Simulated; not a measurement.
Start from GaN in the wurtzite structure (space group P6_3mc, No. 186; a = 3.2186 Å, c = 5.2435 Å). Axes: x lies along a and z along c of the hexagonal cell.

Method: plane-wave PAW DFT at the PBE level (unnamed code 420 eV), no spin-orbit coupling, earlier PAW set.

Strains are applied to the cell and any free atomic positions relax; under biaxial strain the out-of-plane vector relaxes too.

One change was made to it. Results:

The shortest interatomic distance decreases by 0.015 Å (1.967 Å → 1.952 Å); the pressure (mean of the normal stresses, compression positive) goes from zero to 3.41 GPa.

**Question.** Which change produced these results?
A. tensor shear ε_yz = −2.01 %
B. isotropic strain −1.95 %
C. tensor shear ε_yz = −0.95 %
D. biaxial strain −1.22 %, plane normal [001], relaxed out of plane

**Answer.** D, biaxial strain −1.22 %, plane normal [001], relaxed out of plane. For comparison, the pressure in the other runs: tensor shear ε_yz = −0.95 % gives 0.01 GPa; isotropic strain −1.95 % gives 11.57 GPa; tensor shear ε_yz = −2.01 % gives 0.02 GPa.

Whether these cells are dynamically stable was not tested.
